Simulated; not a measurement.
Consider Fe in the bcc (W type) structure (space group Im-3m, No. 229; a = 2.832 Å; ferromagnetic; relaxed with 0.1 eV smearing). Axes: x, y, z lie along the cube axes.

Method: PBE, PAW, 420 eV (spin-orbit coupling left out), earlier PAW set.

Before the change:

The shortest interatomic distance is 2.452 Å.

It is then changed as follows: biaxial strain −0.63 %, plane normal [111], relaxed out of plane (Cartesian); in-plane vectors clamped, the third vector and the atoms free.

Predict the new shortest interatomic distance and in-plane stress.

The shortest interatomic distance shrinks by 0.012 Å (2.452 Å → 2.440 Å); the mean in-plane stress (compression positive) is +2.4 GPa.

The magnetic state is the one reached from the starting moments; the real material's order can differ, and small cells can't hold many antiferromagnetic ones. Whether these cells are dynamically stable was not tested.
